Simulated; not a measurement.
Functionals compared on the (011) surface of C54 TiSi2 in its 1x1 cell (cut with top plane 2 Si, bottom plane 2 Si), outermost plane spacing 1.03 Å in the ideal cut (one of several cuts of this face), with 4 Si a cell over the bulk's ratio, in the program (plane waves, PAW). The structure was relaxed with PBE; the other rows are single points on it. Cutoff 420 eV (500 eV for r2SCAN).

Slab: 22 atoms, Si16Ti6, 10.0 Å thick at the start (thin: gaps and levels are the slab's own); k 8x7x1, smearing 0.1 eV, dipole-corrected; all atoms relaxed; start symmetry kept, larger cells not searched; no spin, no spin-orbit, no U. These notes are the PBE run's.

```json
[
 {"functional": "PBE", "work function of the top face (eV)": "4.52", "rough cost of the single point": "–"},
 {"functional": "LDA", "work function of the top face (eV)": "4.70", "rough cost of the single point": "roughly 90 core-seconds"},
 {"functional": "PBEsol", "work function of the top face (eV)": "4.56", "rough cost of the single point": "very roughly 100 core-seconds"},
 {"functional": "RPBE", "work function of the top face (eV)": "4.46", "rough cost of the single point": "about 110 core-seconds (a rough figure)"},
 {"functional": "r2SCAN", "work function of the top face (eV)": "…", "rough cost of the single point": "roughly 4 core-minutes"}
]
```

Question: What belongs in the gaps?

Answer: 
- r2SCAN, work function of the top face (eV): 4.61

The program is an electronic-structure code.
